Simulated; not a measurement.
Band offset of ZnTe/CdSe (001) on InP by the potential line-up, from a (001) superlattice of 6 double layers of ZnTe and 6 of CdSe (both in the zinc blende type), in-plane lattice that of InP strained by -1 %; the cell holds Zn6Te6Cd6Se6; its two interfaces are unlike, and offsets are their mean (CdSe held in this type, which need not be the stable form). Offsets are the edge of CdSe less that of ZnTe.

Calculation: PBE (plane waves to 420 eV, PAW). Scalar-relativistic, without spin–orbit coupling; with elements this heavy it can move edges by tenths of an eV. Its k-point mesh 6×6×1, Fermi–Dirac width 0.01 eV.

| quantity (eV) | ZnTe | CdSe |
|---|---|---|
| valence edge over the bulk's mean potential (PBE) | 1.094 | 0.732 |
| conduction edge over the same (PBE) | 2.200 | 1.129 |

In the superlattice the mean electrostatic potential energy in CdSe lies -0.251 eV against that in ZnTe (PBE).

Task: Work out the offsets and the type of alignment.

Result: Valence: 0.732 − (1.094) + (-0.251) = -0.613 eV. Conduction: 1.129 − (2.200) + (-0.251) = -1.322 eV. In PBE the junction comes out as type III (broken gap). PBE makes the gaps of both materials much too small, so this type may be the functional's error: with wider gaps the alignment can turn to type II (staggered).
